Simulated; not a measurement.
A structure of (SnSe)6/(NaBr)6 rock salt (001) superlattice on SnSe (SnSe held in this type, which need not be the stable form) off equilibrium:

```
CELL_PARAMETERS angstrom
      4.28864     0.00000     0.00000
      0.00000     4.28864     0.00000
      0.00000     0.00000    36.24535
ATOMIC_POSITIONS crystal
  Sn 0.00000 0.00000 0.00000
  Se 0.50000 0.50000 0.00000
  Sn 0.50000 0.50000 0.08357
  Se 0.00000 0.00000 0.08357
  Sn 0.00000 0.00000 0.16714
  Se 0.50000 0.50000 0.16714
  Sn 0.50000 0.50000 0.25070
  Se 0.00000 0.00000 0.25070
  Sn 0.00000 0.00000 0.33427
  Se 0.50000 0.50000 0.33427
  Sn 0.50000 0.50000 0.41784
  Se 0.00000 0.00000 0.41784
  Na 0.00000 0.00000 0.50117
  Br 0.50000 0.50000 0.50117
  Na 0.50000 0.50000 0.58427
  Br 0.00000 0.00000 0.58427
  Na 0.00000 0.00000 0.66737
  Br 0.50000 0.50000 0.66737
  Na 0.50000 0.50000 0.75047
  Br 0.00000 0.00000 0.75047
  Na 0.00000 0.00000 0.83357
  Br 0.50000 0.50000 0.83357
  Na 0.50000 0.50000 0.91667
  Br 0.00000 0.00000 0.91667
```

These are PBE (plane waves to 420 eV, PAW) values and carry that method's errors. Scalar-relativistic, without spin–orbit coupling. Its k-point mesh 7×7×1, Fermi–Dirac width 0.01 eV.

**Question.** What forces act on the atoms (eV/Å, in the order given), and what is the pressure?

**Answer.** 
```tsv
atom	Fx	Fy	Fz
Sn1	0.000	0.000	0.621
Se2	0.000	0.000	-0.075
Sn3	0.000	0.000	-0.060
Se4	0.000	0.000	-0.150
Sn5	0.000	0.000	0.049
Se6	0.000	0.000	0.025
Sn7	0.000	0.000	-0.049
Se8	0.000	0.000	-0.025
Sn9	0.000	0.000	0.060
Se10	0.000	0.000	0.150
Sn11	0.000	0.000	-0.621
Se12	0.000	0.000	0.075
Na13	0.000	0.000	-0.070
Br14	0.000	0.000	0.449
Na15	0.000	0.000	0.020
Br16	0.000	0.000	0.002
Na17	0.000	0.000	0.000
Br18	0.000	0.000	0.000
Na19	0.000	0.000	0.000
Br20	0.000	0.000	0.000
Na21	0.000	0.000	-0.020
Br22	0.000	0.000	-0.002
Na23	0.000	0.000	0.070
Br24	0.000	0.000	-0.449
```

Pressure: 0.07 GPa.
